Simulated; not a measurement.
A 48-atom cell of Si on the Ti site in TiSi2 (Fddd), charge 0, off equilibrium (a step of a relaxation). Computed with PBE, PAW (plane waves to 420 eV). 4×5×4 shifted k-points, no spin polarisation. The relaxation began from host sites. No random moves were made, so the site's symmetry is held.

```
48
Lattice="9.610 0.000 0.000 0.000 8.265 0.000 0.000 0.000 8.567" Properties=species:S:1:pos:R:3 pbc="T T T"
Si     0.000     0.000     4.283
Ti     0.000     4.132     0.000
Ti     1.204     2.061     6.412
Ti     1.204     6.204     2.154
Ti     2.397     0.000     0.000
Ti     2.394     4.132     4.283
Ti     3.587     2.062     2.139
Ti     3.587     6.203     6.428
Si     0.000     1.334     0.000
Si     0.000     2.848     4.283
Si     0.000     5.417     4.283
Si     0.000     6.931     0.000
Si     1.199     0.723     2.138
Si     1.196     3.417     2.137
Si     1.196     4.848     6.429
Si     1.199     7.542     6.428
Si     2.443     1.374     4.284
Si     2.394     2.780    -0.006
Si     2.394     5.484     0.006
Si     2.443     6.890     4.282
Si     3.608     0.726     6.433
Si     3.606     3.411     6.421
Si     3.606     4.853     2.146
Si     3.608     7.538     2.134
Ti     4.805     0.000     4.283
Ti     4.805     4.132     0.000
Ti     6.024     2.062     6.428
Ti     6.024     6.203     2.139
Ti     7.213     0.000     0.000
Ti     7.216     4.132     4.283
Ti     8.406     2.061     2.154
Ti     8.406     6.204     6.412
Si     4.805     1.347     0.000
Si     4.805     2.784     4.283
Si     4.805     5.480     4.283
Si     4.805     6.918     0.000
Si     6.002     0.726     2.134
Si     6.004     3.411     2.146
Si     6.004     4.853     6.421
Si     6.002     7.538     6.433
Si     7.167     1.374     4.282
Si     7.216     2.780     0.006
Si     7.216     5.484    -0.006
Si     7.167     6.890     4.284
Si     8.411     0.723     6.428
Si     8.414     3.417     6.429
Si     8.414     4.848     2.137
Si     8.411     7.542     2.138
```

**Question.** Which atoms (counted from 1) feel the largest forces, and how much energy is released by the end of this relaxation?

**Answer.** 
```json
[
 {"atom": "Si11", "Fx": "0.00", "Fy": "-0.32", "Fz": "0.00", "size (eV/Å)": "0.32"},
 {"atom": "Si10", "Fx": "0.00", "Fy": "0.32", "Fz": "0.00", "size (eV/Å)": "0.32"},
 {"atom": "Si20", "Fx": "0.19", "Fy": "-0.14", "Fz": "-0.10", "size (eV/Å)": "0.26"},
 {"atom": "Si17", "Fx": "0.19", "Fy": "0.14", "Fz": "0.10", "size (eV/Å)": "0.26"},
 {"atom": "Si41", "Fx": "-0.19", "Fy": "0.14", "Fz": "-0.10", "size (eV/Å)": "0.26"},
 {"atom": "Si44", "Fx": "-0.19", "Fy": "-0.14", "Fz": "0.10", "size (eV/Å)": "0.26"}
]
```
Relaxation lowers the energy by 0.052 eV.
